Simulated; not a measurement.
# Mo: energy against volume

Mo (bcc, Im-3m, 15.794 Å³/atom and stress up to 0.01 GPa in the relaxed cell, cube axes along x, y and z) under an equal strain ε along all three axes. PBE in a plane-wave DFT program (PAW, default set), 420 eV, 29×29×29 Γ-centred mesh, Fermi-Dirac smearing 0.10 eV.

Here V stands for volume and E for E less E0.

| volume (Å³/atom) | E less E0 (meV/atom) | pressure (GPa) |
|---|---|---|
| 14.4151 | ? | ? |
| 14.8656 | 48.86 | 17.85 |
| 15.0943 | 26.97 | 12.94 |
| 15.3253 | 11.73 | 8.33 |
| 15.5587 | 2.84 | 4.03 |
| 15.7944 | 0.00 | 0.00 |
| 16.0325 | 2.93 | -3.76 |
| 16.2730 | 11.35 | -7.27 |
| 16.5159 | 25.00 | -10.53 |
| 16.7612 | 43.61 | -13.57 |

Problem. Using the third-order Birch-Murnaghan form, a cubic in V^(-2/3), estimate the missing E at V = 14.4151 from the other rows, showing the fit.

Solution. With u = V^(-2/3) - 0.159, the rows have u = 0.006404, 0.004729, 0.003079, 0.001454, -0.000146, -0.001723, -0.003276, -0.004807, -0.006315. Least squares gives E = 0.022 + 276.3·u + 1142282·u² + 859827·u³. Residuals (row less fit): -0.004, 0.005, 0.003, -0.001, -0.006, -0.003, 0.004, 0.007, -0.004; standard error 0.006 (degrees of freedom: 5). Its minimum lies at u = -0.000121, so V0 = (0.158879)^(-3/2) = 15.79. There d²E/du² = 2284000 and d³E/du³ = 5159000, so B0 = (4/9) × 15.79^(-7/3) × 2284000 × 0.160218 = 260 GPa (the last factor turns the table's units into GPa), and B0' = 4 + (2/3) × 0.158879 × (5159000)/2284000 = 4.2. B0' rests on the cubic coefficient alone and has a standard error well below 0.1 from these residuals. At the withheld row, u = 0.009832, so E = 0.022 + 276.3 × 0.009832 + 1142282 × 0.009832² + 859827 × 0.009832³ = 113.978 meV/atom. The calculation gives 113.83 meV/atom, 0.148 meV/atom below the prediction (0.1 % of the range of E in the table). The row lies outside the fitted rows, so this is an extrapolation. The scatter of the fitted rows lies at the last printed digit.

In a metal these values are sensitive to mesh and smearing; energies are taken to zero smearing, stresses follow the free energy. Other structures, which can take over under pressure, weren't tried. The same form fitted to the pressure column gives B0' = 4.2; series where the two differ by over 0.4 aren't shown. Rows are the converged runs of the series near zero and its far end, less any whose ions stayed unrelaxed beside relaxed ones; series whose fitted rows scatter by over a few per cent of the range, as at a crossing or softening among them, aren't shown in this form.
